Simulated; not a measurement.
Worked example: self-consistent single point of KNbO₃ (P4mm, 5 atoms in the cell) in the unnamed code.

Level of theory: PBE0, PAW files made with PBE (plane waves; the unnamed code).

```
KNbO3
1.0
    4.06233     0.00000     0.00000
    0.00000     4.06233     0.00000
    0.00000     0.00000     4.16085
K Nb O
1 1 3
Cartesian
  2.03117   2.03117   2.08022
  0.00000   0.00000   0.06208
  2.03117   0.00000   4.05325
  0.00000   2.03117   4.05325
  0.00000   0.00000   1.96246
```

Reference input (self-consistent single point, DFT, PBE0, plane waves, PAW files made with PBE): basis.ecutwfc = 420 eV; kpoints.mp_grid.grid = 5 5 5; hamiltonian.xc = pbe0; hamiltonian.pseudopotentials = {kind: paw} (the program's default PAW files); scf.occupations.method = gaussian; scf.occupations.width = 0.05 eV. This run's input differs from it in these lines:

Unnamed-code input:
```diff
@@ -14,3 +14,3 @@
 kpoints:
-  mp_grid: { grid: [5, 5, 5] }
+  mp_grid: { grid: [6, 6, 6] }
 hamiltonian:
```

Log, with long lists cut:

```
   [... inner SCF lines left out ...]
SCF 1 stopped early in 6 iterations: F = -7797.568538 eV  dr2 = 1.05e-5
Functional: x = 0.75 pbe(κ = 0.804, μ = 0.2195149727645171) + 0.25 exact, c = pbe(β = 0.06672455060314922)
Exchange kernel: α = 0.2500, full range, Wigner–Seitz truncation, v(0) = 20687.4182 eV·Å³, q-mesh 6×6×6, nearest image of the exchange supercell L = 24.37 Å, …
SCF 2 stopped early in 9 iterations: F = -7799.893481 eV  dr2 = 7.02e-7
hybrid outer 1: dexx = +3.181e-2 eV, tail = 3.76e-5 eV
   [... lines left out ...]
hybrid outer 2: dexx = +8.809e-7 eV, tail = 1.90e-8 eV, Δε = 2.04e-3 eV (about 4.80e-5 eV left of the loop's levels), ΔF = 1.54e-2 eV/Å (tail 1.39e-3)
Exchange kernel: α = 0.2500, full range, Wigner–Seitz truncation, v(0) = 20687.4182 eV·Å³, q-mesh 6×6×6, nearest image of the exchange supercell L = 24.37 Å, …
SCF 4 converged in 2 iterations: F = -7799.893322 eV  dr2 = 2.41e-9
hybrid outer 3: dexx = +1.782e-9 eV, tail = 4.94e-9 eV, Δε = 8.25e-5 eV (about 4.37e-5 eV left of the loop's levels), ΔF = 2.32e-4 eV/Å (tail 5.16e-4)
hybrid SCF converged: 3 outer / 15 inner (+6 warm-up), last move |dexx| = 1.78e-9 eV, tail = 4.94e-9 eV
Stability not checked (fock_operator)
Free energy (F): -7799.893322 eV
Frozen-core exchange: fock
Internal energy: -7799.893322 eV  (E = F + TS)
E sigma→0 (E₀):  -7799.893322 eV
Fermi energy:    7.840674 eV
--- Forces (eV/Å), atoms counted from 1 ---
  atom   1  K      0.00000000    -0.00000000     0.02068023
  atom   2  Nb     0.00000000    -0.00000000     0.93922743
  atom   3  O      0.00000000     0.00000000     0.21430101
  atom   4  O      0.00000000     0.00000000     0.21430101
  atom   5  O     -0.00000000    -0.00000000    -1.38849559
--- Stress (GPa, compression-positive) ---
      -12.233796       0.000000      -0.000000
        0.000000     -12.233796       0.000000
       -0.000000       0.000000     -12.227162
  P = ⅓ Tr σ = -12.2316 GPa (-122.316 kbar)
  The stress holds the Pulay correction. Without it, at fixed plane waves, as pw.x and ABINIT print it: P = -12.4198 GPa
```

The run converged, with 21 iterations in all over 4 SCF loops. 

The starting cell comes from a database of computed structures (which also holds hypothetical and non-ambient phases and stackings), without a prior relaxation at this level. Its lattice was rescaled by a random factor within 2.5 % of one. With a pressure of about -12 GPa the cell is away from its equilibrium volume at this level. Forces in this geometry exceed 1 eV/Å. The unnamed code's pressure includes its estimate of the finite-basis (Pulay) stress.

KNbO₃ is a non-magnetic insulator, so the Fermi energy printed here only marks a point inside the gap.

Cost on one core of a shared machine: roughly 2 min.
